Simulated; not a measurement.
# ZnSnAs2: energy against strain

ZnSnAs2 (chalcopyrite, I-42d, 25.015 Å³/atom and stress up to 0.01 GPa in the relaxed cell, c along z) under a strain ε along a (axis x), the other axes held. PBEsol in a plane-wave DFT program (PAW, default set), 420 eV, 8×8×8 Γ-centred mesh, Fermi-Dirac smearing 0.05 eV; ions are relaxed, or left where forces stay under 0.02 eV/Å, within the symmetry of each cell.

Here s stands for strain and y for E less E0.

| strain (%) | E less E0 (meV/atom) |
|---|---|
| -3.00 | ? |
| -1.50 | 1.57 |
| -0.75 | 0.39 |
| 0.00 | 0.00 |
| 0.75 | 0.39 |
| 1.50 | 1.55 |

The 5 complete rows are fitted with a parabola, y against s. Least squares gives y = 0.000 - 0.0053·s + 0.6933·s². Residuals (row less fit): 0.002, -0.004, 0.000, 0.004, -0.002; standard error 0.004 (degrees of freedom: 2). Twice the quadratic coefficient over the volume, 2 × 0.6933 meV × 10⁴ × 0.1602 / 25.015 Å³, is the elastic constant C11 = 88.8 ± 0.3 GPa (± standard error of the fit, which holds the terms cut off).

Task: Estimate the missing y (s = -3.00); what did the run itself give?

Result: y = 0.000 - 0.0053 × (-3.00) + 0.6933 × (-3.00)² = 6.256 meV/atom. The calculation gives 6.37 meV/atom, 0.114 meV/atom above the prediction (1.8 % of the range of y in the table). The row lies outside the fitted rows, so this is an extrapolation. The scatter of the fitted rows lies at the last printed digit.

A polynomial of degree 3 through the 8 other runs of the series gives 6.37 there, so most of the miss is curvature that the fit leaves out. This level leaves no gap over 0.05 eV at strain -0.75, 0.00, 0.75, 1.50 %. The start is a measured cell from the literature; how it stands against other phases or cation orders wasn't checked. Rows are the converged runs of the series near zero and its far end; series whose fitted rows scatter by over a few per cent of the range, as at a crossing or softening among them, aren't shown in this form, nor equations of state whose B0' disagrees with the runs' pressures. Most that stay on the fit to the last digits aren't either.
